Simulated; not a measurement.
## Worked example: self-consistent single point of BiTeBr (P3m1, 3 atoms in the cell) in the unnamed code

Level of theory: PBEsol, default PAW files made with PBE (plane waves; the unnamed code).

The input file:

Unnamed-code input:
```yaml
crystal:
  lattice:
    - [4.29670100, 0.00000000, 0.00000000]
    - [-2.14835100, 3.72105200, 0.00000000]
    - [0.00000000, 0.00000000, 6.78734700]
  atoms:
    - { symbol: Bi, position: [0.00000000, 0.00000000, 0.01351700] }
    - { symbol: Te, position: [0.33333300, 0.66666700, 0.26093000] }
    - { symbol: Br, position: [0.66666700, 0.33333300, 0.73292000] }
basis:
  ecutwfc: 30.9 Ry
kpoints:
  mp_grid: { grid: [7, 7, 4] }
hamiltonian:
  xc: pbesol
  pseudopotentials: { kind: paw }
scf:
  occupations: { method: fermi_dirac, width: 0.0007 Ry }
output:
  forces: true
  eigenvalues: true
  stress: true
```

Log, with long lists cut:

```
WARN the atoms were moved onto the symmetric positions of the space group found under crystal.symmetry.tolerance 1.0e-5 (fractional …
WARN dft: RAYON_NUM_THREADS=1 ignored (pool sized by the plan → 1); use --threads N
Pseudopotentials: kind: paw
Pseudopotential: Bi, paw, valence charge 15
Pseudopotential: Te, paw, valence charge 16
Pseudopotential: Br, paw, valence charge 7
Crystal: 3 atoms, lattice volume = 108.518 Å³
Basis set: ecut = 420.4159175005146 eV, 2117 PW (Γ), exchange–correlation on 60×60×96 points (8 copies of the dense FFT grid, shifted against one another)
Bands: 23, of which v1, the nominal top of the filled ones, is band 19 counted from 1 (18 counted from 0)
Symmetry: 6 space group operations
Space group: P3m1 (ITA 156), of the structure as read, at distance tolerance 4.8e-5 Å
k-points: 28 of 196 (time reversal used)
PAW frozen core: Bi, regenerated for the run's functional, and the local potential with it
PAW frozen core: Te, regenerated for the run's functional, and the local potential with it
PAW frozen core: Br, regenerated for the run's functional, and the local potential with it
Initial density: superposition of atomic densities (neutral atoms: chi_scale 0, normalization atom), corrected by the library's trained network
Initial wavefunctions: pseudopotential atomic-orbital guess
Eigensolver: davidson
Functional: x = pbesol(κ = 0.804, μ = 0.12345679012345678), c = pbesol(β = 0.046)
SCF iter   1: F=—  HF=-21881.378402 eV  |F-HF|=—  |Δ(HF+E_count)|=         —  Δρ=1.90e-3  dr2=7.57e-3  ethr=1.77e-3  ⟨swp⟩=7.8  Hψ=3410  notcnv=0
all-band conjugate gradients solve this SCF's bands
preconditioner: auto → Resta (q_TF=auto, 2.291 Å⁻¹)
SCF iter   2: F=—  HF=-21881.375179 eV  |F-HF|=—  |Δ(HF+E_count)|=   3.22e-3  Δρ=9.84e-4  dr2=9.96e-4  ethr=1.99e-5  ⟨swp⟩=3.1  Hψ=1470  notcnv=0
SCF iter   3: F=—  HF=-21881.375352 eV  |F-HF|=—  |Δ(HF+E_count)|=   1.72e-4  Δρ=3.64e-4  dr2=1.63e-4  ethr=2.62e-6  ⟨swp⟩=2.8  Hψ=1258  notcnv=0
SCF iter   4: F=—  HF=-21881.375452 eV  |F-HF|=—  |Δ(HF+E_count)|=   1.00e-4  Δρ=1.15e-4  dr2=2.28e-5  ethr=4.29e-7  ⟨swp⟩=2.0  Hψ=904  notcnv=0
SCF iter   5: F=—  HF=-21881.375486 eV  |F-HF|=—  |Δ(HF+E_count)|=   3.46e-5  Δρ=2.33e-5  dr2=9.10e-7  ethr=6.01e-8  ⟨swp⟩=2.0  Hψ=912  notcnv=0
SCF iter   6: F=—  HF=-21881.375488 eV  |F-HF|=—  |Δ(HF+E_count)|=   1.90e-6  Δρ=9.44e-6  dr2=1.76e-7  ethr=2.63e-10  ⟨swp⟩=8.0  Hψ=3560  notcnv=0
SCF iter   7: F=-21881.375489 eV  HF=-21881.375488 eV  |F-HF|=2.97e-8  |Δ(HF+E_count)|=   2.54e-7  Δρ=2.77e-6  dr2=1.80e-8  ethr=2.63e-10  ⟨swp⟩=6.0  Hψ=2817  notcnv=0
SCF 1 converged in 7 iterations: F = -21881.375489 eV  dr2 = 1.80e-8
SCF converged after 7 iterations
Free energy (F): -21881.375489 eV
Harris-Foulkes:  -21881.375488 eV  (|F-HF|=2.97e-8)
Internal energy: -21881.375489 eV  (E = F + TS)
E sigma→0 (E₀):  -21881.375489 eV
Fermi energy:    6.171195 eV
--- Per-component energies (eV) ---
  E_band       = -463.811805
  E_kinetic    = 614.546523
  E_local      = -3817.400507  (includes V_loc(G=0)·N_el)
  E_nonlocal   = 326.184124
  E_hartree    = 1721.612368
  E_xc         = -534.884551
  E_vxc        = -351.566528  (∫ρ·V_xc dr)
  E_paw        = -17296.586614  (= ΣΔE_a)
  E_vpaw       = -678.803186  (= ΣTr[D̂ρ^β])
  E_aug_tail   = -0.000622  (compensation charges beyond the density's cutoff)
  E_ewald      = -2895.403047
  E_core_change = 0.556838  (= ΣΔE_core)
  E_smearing   = -0.000000  (= −TS)
  E_closure    = -0.000000  (closes the sum)
  Σ components = -21881.375489   (vs F -21881.375489, Δ=0.00e0)
--- Forces (eV/Å), atoms counted from 1 ---
  atom   1  Bi    -0.00000000    -0.00000000    -0.51536874
  atom   2  Te     0.00000000    -0.00000000     0.32329892
  atom   3  Br     0.00000000     0.00000000     0.19209993
  max |Σ_I F_I| component: 3.01e-5 eV/Å
--- Stress (GPa, compression-positive) ---
       -0.482478      -0.000000      -0.000000
       -0.000000      -0.482478       0.000000
       -0.000000       0.000000      -0.309088
  P = ⅓ Tr σ = -0.4247 GPa (-4.247 kbar)
  The stress holds the Pulay correction. Without it, at fixed plane waves, as pw.x and ABINIT print it: P = -0.4469 GPa
--- Band table (eV; the first three rows and the last of 28) ---
  k-point 0: bands = ["-30.3283", "-30.3283", "-30.3050", "-30.3050", "-30.2945", "-16.9039", "-16.9039", "-16.8938", "-16.8882", "-16.8882", "-8.6636", "-6.4422", "-2.6572", "3.7376", "3.9535", "3.9535", "4.9023", "4.9023", "4.9041", "7.0994", [...]
  k-point 1: bands = ["-30.3283", "-30.3283", "-30.3050", "-30.3050", "-30.2945", "-16.9039", "-16.9039", "-16.8938", "-16.8882", "-16.8882", "-8.6474", "-6.4969", "-2.5594", "3.4109", "3.9385", "3.9385", "4.9492", "4.9492", "5.2592", "6.9513", [...]
  k-point 2: bands = ["-30.3283", "-30.3283", "-30.3050", "-30.3050", "-30.2944", "-16.9039", "-16.9039", "-16.8938", "-16.8882", "-16.8882", "-8.6307", "-6.5507", "-2.4604", "3.1613", "3.9244", "3.9244", "4.9966", "4.9966", "5.5728", "6.7687", [...]
  k-point 27: bands = ["-30.3276", "-30.3271", "-30.3054", "-30.3052", "-30.2936", "-16.9118", "-16.9023", "-16.8896", "-16.8865", "-16.8820", "-8.2524", "-5.0145", "-4.1882", "1.6802", "1.9945", "2.4777", "4.3218", "4.6730", "5.1403", "7.9624", [...]
```

The run converged in 7 iterations.

The starting cell comes from a database of computed structures (which also holds hypothetical and non-ambient phases and stackings), without a prior relaxation at this level. Its lattice was rescaled by up to half a per cent. One atom was moved a little off its site on purpose. Spin-orbit coupling is off. The unnamed code's pressure includes its estimate of the finite-basis (Pulay) stress.
